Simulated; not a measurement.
The starting structures come from a database of crystals and need not be the phases stable at ambient conditions.

 Where the default PAW files enter, the runs use the earlier of the program's two default sets.

Crystal: Mg(SbO$_{3}$)$_{2}$ (P4_2/mnm, not sure to be the ambient phase, 18 atoms a cell, 11.2 Å³ an atom); both levels run on this one cell.

Complex bands along the normal of (001) by the program (plane waves, PAW, no spin-orbit coupling). r2SCAN gives a gap of 2.15 eV and a slowest mid-gap decay of 0.235 1/Å.

**Question.** What does PBE give on the same cell, and what does that do to the current through 2 nm?

**Answer.** Gap 1.51 eV, κ = 0.198 1/Å. The mid-gap transmission through 2 nm changes by exp(2 × 20 × (0.235 − 0.198)) = a factor of 4.4 against r2SCAN.

The program is a quantum-chemistry and plane-wave code.
